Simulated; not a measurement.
## A self-consistent single point of Ge (Fd-3m, 2 atoms in the cell) with the unnamed code

Level of theory: PBE, PAW files (plane waves; the unnamed code).

Input:

Unnamed-code input:
```yaml
# Ge
crystal:
  lattice:
    - [0.000000, 2.851066, 2.851066]
    - [2.851066, 0.000000, 2.851066]
    - [2.851066, 2.851066, 0.000000]
  atoms:
    - { symbol: Ge, position_ang: [0.000000, 0.000000, 0.000000] }
    - { symbol: Ge, position_ang: [1.425533, 1.425533, 1.425533] }
basis:
  ecutwfc: 30.9 Ry
kpoints:
  mp_grid: { grid: [5, 5, 5] }
hamiltonian:
  xc: pbe
  pseudopotentials: { paw: { folder: ./paw }, kind: paw }
scf:
  occupations: { method: fermi_dirac, width: 0.0007 Ry }
output:
  forces: true
  eigenvalues: true
  stress: true
```

The program printed (abridged):

```
Pseudopotentials: kind: paw
Pseudopotential: Ge, paw, valence charge 14
Crystal: 2 atoms, lattice volume = 46.350 Å³
Basis set: ecut = 420.4159175005146 eV, 893 PW (Γ), exchange–correlation on 54×54×54 points (8 copies of the dense FFT grid, shifted against one another)
Bands: 18, of which v1, the nominal top of the filled ones, is band 14 counted from 1 (13 counted from 0)
Symmetry: 48 space group operations
Space group: Fd-3m (ITA 227), of the structure as read, at distance tolerance 3.6e-5 Å
k-points: 10 of 125
Initial density: superposition of atomic densities (chi_scale 0.1, normalization cell)
Initial wavefunctions: pseudopotential atomic-orbital guess
Eigensolver: davidson
Functional: x = pbe(κ = 0.804, μ = 0.2195149727645171), c = pbe(β = 0.06672455060314922)
SCF iter   1: F=—  HF=-8589.906564 eV  |F-HF|=—  |Δ(HF+E_count)|=         —  Δρ=3.55e-2  dr2=4.73e-1  ethr=3.10e-3  ⟨swp⟩=6.0  Hψ=805  notcnv=0
all-band conjugate gradients solve this SCF's bands
preconditioner: auto → none
SCF iter   2: F=—  HF=-8589.869991 eV  |F-HF|=—  |Δ(HF+E_count)|=   3.66e-2  Δρ=1.75e-2  dr2=9.65e-2  ethr=1.69e-3  ⟨swp⟩=2.0  Hψ=290  notcnv=0
SCF iter   3: F=—  HF=-8589.871263 eV  |F-HF|=—  |Δ(HF+E_count)|=   1.27e-3  Δρ=1.86e-3  dr2=4.81e-4  ethr=3.44e-4  ⟨swp⟩=2.9  Hψ=260  notcnv=0
SCF iter   4: F=—  HF=-8589.871353 eV  |F-HF|=—  |Δ(HF+E_count)|=   8.98e-5  Δρ=4.49e-4  dr2=7.78e-5  ethr=1.72e-6  ⟨swp⟩=2.1  Hψ=361  notcnv=0
SCF iter   5: F=—  HF=-8589.871192 eV  |F-HF|=—  |Δ(HF+E_count)|=   1.61e-4  Δρ=8.39e-5  dr2=2.16e-6  ethr=2.78e-7  ⟨swp⟩=2.0  Hψ=360  notcnv=0
SCF iter   6: F=—  HF=-8589.871194 eV  |F-HF|=—  |Δ(HF+E_count)|=   2.36e-6  Δρ=3.32e-5  dr2=3.01e-7  ethr=3.57e-10  ⟨swp⟩=6.5  Hψ=859  notcnv=0
SCF iter   7: F=-8589.871194 eV  HF=-8589.871194 eV  |F-HF|=1.18e-8  |Δ(HF+E_count)|=   1.24e-7  Δρ=4.84e-6  dr2=6.54e-9  ethr=3.57e-10  ⟨swp⟩=5.0  Hψ=795  notcnv=0
SCF 1 converged in 7 iterations: F = -8589.871194 eV  dr2 = 6.54e-9
SCF converged after 7 iterations
Free energy (F): -8589.871194 eV
Harris-Foulkes:  -8589.871194 eV  (|F-HF|=1.18e-8)
Internal energy: -8589.870903 eV  (E = F + TS)
E sigma→0 (E₀):  -8589.871048 eV
Entropy (-TS):   -0.000291 eV (-0.145 meV/atom)
Fermi energy:    8.266070 eV
--- Per-component energies (eV) ---
  E_band       = -306.091352
  E_kinetic    = 185.469292
  E_local      = -4535.455618  (includes V_loc(G=0)·N_el)
  E_nonlocal   = 435.435522
  E_hartree    = 2160.796049
  E_xc         = -143.078486
  E_vxc        = -129.913098  (∫ρ·V_xc dr)
  E_paw        = -4026.785040  (= ΣΔE_a)
  E_vpaw       = -583.212774  (= ΣTr[D̂ρ^β])
  E_aug_tail   = 0.000017  (compensation charges beyond the density's cutoff)
  E_ewald      = -2666.252639
  E_smearing   = -0.000291  (= −TS)
  E_closure    = -0.000000  (closes the sum)
  Σ components = -8589.871194   (vs F -8589.871194, Δ=0.00e0)
--- Forces (eV/Å), atoms counted from 1 ---
  atom   1  Ge     0.00000000     0.00000000    -0.00000000
  atom   2  Ge     0.00000000     0.00000000    -0.00000000
  max |Σ_I F_I| component: 9.25e-17 eV/Å
--- Stress (GPa, compression-positive) ---
        2.265601       0.000000      -0.000000
        0.000000       2.265601       0.000000
        0.000000       0.000000       2.265601
  P = ⅓ Tr σ = 2.2656 GPa (22.656 kbar)
  The stress holds the Pulay correction. Without it, at fixed plane waves, as pw.x and ABINIT print it: P = 2.2384 GPa
--- Band table (eV; the first three rows and the last of 10) ---
  k-point 0: bands = ["-16.5127", "-16.5127", "-16.5127", "-16.4796", "-16.4796", "-16.2800", "-16.2800", "-16.2800", "-16.2695", "-16.2695", "-4.3378", "8.0787", "8.2595", "8.2595", "8.2595", "10.7902", "10.7902", "10.7902"]
  k-point 1: bands = ["-16.5266", "-16.5266", "-16.5070", "-16.4587", "-16.4587", "-16.3007", "-16.3007", "-16.2865", "-16.2525", "-16.2525", "-3.8673", "4.4601", "7.6053", "7.6053", "9.0207", "11.6426", "11.6426", "12.8795"]
  k-point 2: bands = ["-16.5351", "-16.5351", "-16.4976", "-16.4417", "-16.4417", "-16.3133", "-16.3133", "-16.2975", "-16.2432", "-16.2432", "-2.6676", "1.3723", "6.9725", "6.9725", "8.4496", "12.0029", "12.0029", "15.4618"]
  k-point 9: bands = ["-16.5566", "-16.5518", "-16.4557", "-16.4074", "-16.3960", "-16.3753", "-16.3467", "-16.3229", "-16.2241", "-16.2197", "-1.5012", "0.6215", "4.3050", "5.2481", "11.5688", "11.7224", "12.5828", "15.5293"]
```

The run converged in 7 iterations.

The starting cell has typed, rounded lattice constants, without a prior relaxation at this level. Its lattice was rescaled by a random factor within 2.5 % of one. The unnamed code's pressure includes its estimate of the finite-basis (Pulay) stress.
